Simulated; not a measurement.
Cell and atoms of amorphous Si$_{10}$Al$_{16}$O$_{44}$: The frame is taken from the quench, at a set temperature of 300 K (the stretch ran at a mean of 428 K), run with the CHGNet potential and a short-range wall. O atoms were pushed apart under 1.9 Å during the dynamics, to hinder bonds among them. The volume is set by the preparation, not predicted. It is a model cell: composition and starting density were chosen by hand, and all elements were melted together. The stretch lasted under a few ps.

```yaml
crystal:
  lattice:
    - [9.90432, 0.00000, 0.00000]
    - [0.00000, 9.90432, 0.00000]
    - [0.00000, 0.00000, 9.90432]
  atoms:
    - { symbol: Si, position: [0.03238, 0.44608, 0.85291] }
    - { symbol: Si, position: [0.04628, 0.03511, 0.84818] }
    - { symbol: Si, position: [0.55360, 0.56963, 0.24110] }
    - { symbol: Si, position: [0.96610, 0.54710, 0.26217] }
    - { symbol: Si, position: [0.66095, 0.86418, 0.93950] }
    - { symbol: Si, position: [0.28686, 0.55477, 0.69521] }
    - { symbol: Si, position: [0.55935, 0.14686, 0.83208] }
    - { symbol: Si, position: [0.20939, 0.90073, 0.23106] }
    - { symbol: Si, position: [0.11264, 0.33983, 0.12163] }
    - { symbol: Si, position: [0.93593, 0.75459, 0.84400] }
    - { symbol: Al, position: [0.81897, 0.23660, 0.95069] }
    - { symbol: Al, position: [0.49128, 0.89172, 0.19132] }
    - { symbol: Al, position: [0.15539, 0.71720, 0.45630] }
    - { symbol: Al, position: [0.22235, 0.20266, 0.35285] }
    - { symbol: Al, position: [0.98857, 0.95019, 0.30763] }
    - { symbol: Al, position: [0.45356, 0.29970, 0.57857] }
    - { symbol: Al, position: [0.78924, 0.57010, 0.01918] }
    - { symbol: Al, position: [0.70553, 0.04237, 0.20472] }
    - { symbol: Al, position: [0.73862, 0.39255, 0.72428] }
    - { symbol: Al, position: [0.29765, 0.12189, 0.03135] }
    - { symbol: Al, position: [0.73096, 0.41765, 0.44453] }
    - { symbol: Al, position: [0.81971, 0.30810, 0.20379] }
    - { symbol: Al, position: [0.51177, 0.26106, 0.28558] }
    - { symbol: Al, position: [0.53048, 0.60040, 0.90776] }
    - { symbol: Al, position: [0.02299, 0.42363, 0.52716] }
    - { symbol: Al, position: [0.94972, 0.91905, 0.59413] }
    - { symbol: O, position: [0.64740, 0.90558, 0.10181] }
    - { symbol: O, position: [0.53051, 0.77395, 0.90268] }
    - { symbol: O, position: [0.68488, 0.28329, 0.32932] }
    - { symbol: O, position: [0.25079, 0.24533, 0.16554] }
    - { symbol: O, position: [0.82446, 0.98758, 0.31871] }
    - { symbol: O, position: [0.90700, 0.34940, 0.80819] }
    - { symbol: O, position: [0.99555, 0.25526, 0.19384] }
    - { symbol: O, position: [0.16151, 0.03639, 0.32496] }
    - { symbol: O, position: [0.53247, 0.07184, 0.25216] }
    - { symbol: O, position: [0.04840, 0.86037, 0.87678] }
    - { symbol: O, position: [0.68601, 0.53622, 0.83214] }
    - { symbol: O, position: [0.62154, 0.35837, 0.57206] }
    - { symbol: O, position: [0.12013, 0.30000, 0.45171] }
    - { symbol: O, position: [0.47107, 0.42685, 0.22883] }
    - { symbol: O, position: [0.36255, 0.44463, 0.60023] }
    - { symbol: O, position: [0.03193, 0.85299, 0.44895] }
    - { symbol: O, position: [0.82669, 0.40347, 0.05590] }
    - { symbol: O, position: [0.92290, 0.10288, 0.91882] }
    - { symbol: O, position: [0.67768, 0.26307, 0.82789] }
    - { symbol: O, position: [0.47193, 0.17097, 0.69752] }
    - { symbol: O, position: [0.06114, 0.88877, 0.15841] }
    - { symbol: O, position: [0.23913, 0.68421, 0.60873] }
    - { symbol: O, position: [0.33142, 0.95019, 0.11924] }
    - { symbol: O, position: [0.12086, 0.35927, 0.95813] }
    - { symbol: O, position: [0.03674, 0.03272, 0.68080] }
    - { symbol: O, position: [0.12102, 0.49056, 0.71658] }
    - { symbol: O, position: [0.48530, 0.72497, 0.24187] }
    - { symbol: O, position: [0.18749, 0.09756, 0.89600] }
    - { symbol: O, position: [0.65451, 0.56414, 0.36568] }
    - { symbol: O, position: [0.75128, 0.17078, 0.10200] }
    - { symbol: O, position: [0.85303, 0.42948, 0.58244] }
    - { symbol: O, position: [0.10277, 0.49332, 0.17658] }
    - { symbol: O, position: [0.80106, 0.77900, 0.93885] }
    - { symbol: O, position: [0.91024, 0.76386, 0.68121] }
    - { symbol: O, position: [0.87834, 0.42776, 0.32734] }
    - { symbol: O, position: [0.65071, 0.99795, 0.84485] }
    - { symbol: O, position: [0.37039, 0.56228, 0.83832] }
    - { symbol: O, position: [0.61776, 0.57639, 0.07045] }
    - { symbol: O, position: [0.39118, 0.22034, 0.42089] }
    - { symbol: O, position: [0.87252, 0.63692, 0.17086] }
    - { symbol: O, position: [0.45138, 0.16427, 0.95954] }
    - { symbol: O, position: [0.25264, 0.77106, 0.31961] }
    - { symbol: O, position: [0.04024, 0.58207, 0.41892] }
    - { symbol: O, position: [0.97616, 0.59950, 0.90981] }
```

The numbers are results of PBE, scalar-relativistic without spin-orbit coupling (plane waves to 420 eV, PAW), not measurements. Sampling: the zone centre alone; Fermi-Dirac width 0.02 eV; no spin polarisation.

Problem. What static pressure (without the ions' kinetic part) does the frame have on this sampling and cutoff?

Solution. 1.23 GPa

Problem. Give the forces on the atoms.

Solution. 
| atom | Fx | Fy | Fz |
|---|---|---|---|
| Si1 | -0.46 | 0.75 | -0.81 |
| Si2 | 1.52 | -2.14 | -0.32 |
| Si3 | -0.24 | 1.66 | -1.40 |
| Si4 | 2.06 | 0.52 | 0.48 |
| Si5 | -2.24 | 0.42 | -0.34 |
| Si6 | 0.92 | -1.19 | -0.04 |
| Si7 | -2.14 | -1.12 | 0.15 |
| Si8 | -0.10 | -0.46 | -1.72 |
| Si9 | -0.22 | 0.06 | 0.48 |
| Si10 | 0.31 | -1.03 | -0.72 |
| Al11 | 0.27 | 1.43 | -0.85 |
| Al12 | -0.40 | -0.02 | 0.02 |
| Al13 | 0.34 | -0.08 | 0.64 |
| Al14 | 0.12 | 0.57 | 0.94 |
| Al15 | -0.28 | 0.45 | -1.23 |
| Al16 | -0.09 | -0.62 | 0.08 |
| Al17 | 0.26 | 0.80 | -0.47 |
| Al18 | -0.08 | 0.09 | 0.67 |
| Al19 | -0.09 | 1.95 | -1.02 |
| Al20 | 0.68 | -0.69 | -1.38 |
| Al21 | -0.66 | 1.29 | -0.34 |
| Al22 | 0.30 | -0.92 | 0.83 |
| Al23 | -0.14 | -0.65 | 0.55 |
| Al24 | 0.23 | -0.65 | -0.84 |
| Al25 | 0.43 | 0.37 | -0.45 |
| Al26 | 0.55 | -3.22 | 0.13 |
| O27 | 0.19 | -0.17 | -0.45 |
| O28 | 0.62 | 0.91 | 0.23 |
| O29 | 0.14 | -0.71 | -0.70 |
| O30 | -0.07 | -0.19 | -0.31 |
| O31 | -0.39 | 0.54 | 0.76 |
| O32 | 0.21 | 0.26 | 0.84 |
| O33 | 0.14 | -1.36 | -0.72 |
| O34 | 0.66 | 0.18 | 0.33 |
| O35 | 0.14 | -0.68 | -0.08 |
| O36 | 1.08 | 2.45 | 0.61 |
| O37 | 0.38 | -0.29 | 0.05 |
| O38 | 0.11 | 0.24 | 1.30 |
| O39 | -0.61 | 0.41 | 0.67 |
| O40 | -0.34 | -0.32 | 0.04 |
| O41 | -1.07 | 0.70 | 0.45 |
| O42 | -1.06 | 0.30 | 1.47 |
| O43 | 0.11 | -1.39 | -1.31 |
| O44 | -0.68 | -0.26 | 0.17 |
| O45 | 0.30 | -1.59 | 1.81 |
| O46 | 0.07 | -0.59 | 0.03 |
| O47 | 0.64 | -0.39 | 0.52 |
| O48 | 0.02 | 0.69 | -0.56 |
| O49 | -0.93 | 0.07 | 1.06 |
| O50 | 0.38 | 0.18 | 0.12 |
| O51 | -0.28 | 1.30 | 0.24 |
| O52 | -0.30 | -1.09 | -0.24 |
| O53 | 0.55 | -0.66 | -0.20 |
| O54 | 0.37 | -0.26 | 0.93 |
| O55 | 0.47 | -0.48 | 0.59 |
| O56 | -0.09 | 0.50 | -0.32 |
| O57 | 0.68 | 0.17 | -0.55 |
| O58 | -0.28 | 0.57 | 0.79 |
| O59 | 0.26 | -0.63 | -0.26 |
| O60 | -0.69 | 0.87 | -0.11 |
| O61 | -0.13 | -0.67 | 0.70 |
| O62 | -0.33 | 1.58 | -0.19 |
| O63 | -0.58 | 0.08 | -0.47 |
| O64 | -1.35 | 0.01 | 1.61 |
| O65 | 0.26 | 0.72 | -0.52 |
| O66 | 0.03 | 0.93 | -0.27 |
| O67 | 1.36 | -0.25 | 0.00 |
| O68 | -0.32 | 0.91 | -0.13 |
| O69 | 0.22 | 0.19 | -0.33 |
| O70 | -0.77 | -0.33 | -0.65 |
(forces in eV/Å)
